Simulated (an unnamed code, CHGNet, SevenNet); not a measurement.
How the lattice parameter c of TiGe₂ (model structure, started from the AlB2 type, P6/mmm, No. 191, 3 atoms in the cell) moves with the method

No measured value is used here.

| level (code) | value (Å) |
|---|---|
| CHGNet 0.3.0 | 2.697 |
| CHGNet-r²SCAN | 2.619 |
| SevenNet-l3i5 | 2.665 |
| LDA (unnamed code) | 2.613 |
| PBEsol (unnamed code) | 2.641 |
| r²SCAN (unnamed code) | 2.643 |
| r²SCAN+rVV10 (unnamed code) | 2.635 |

The crystal itself was run without spin with LDA, PBEsol, r²SCAN, r²SCAN+rVV10; a magnetic state was not tried in these runs. CHGNet 0.3.0, CHGNet-r²SCAN, SevenNet-l3i5: the cell moved over 20 % in volume from its start. LDA, PBEsol, r²SCAN, r²SCAN+rVV10: the run has no spin polarisation, so it can have missed a magnetic state. Cutoffs differ between the levels. The unnamed code's density-functional and Hartree–Fock values are scalar-relativistic unless marked +SOC, with PAW data made under PBE.

Machine-learned potentials (CHGNet 0.3.0, CHGNet-r²SCAN, SevenNet-l3i5) are trained on DFT data: a solid inside that data is no test of them.

A model structure was made by putting elements into a prototype or built by hand; it is no filed structure, need not be a known phase, and can be a saddle point held by its symmetry.

The unnamed code is a program for electronic structure.
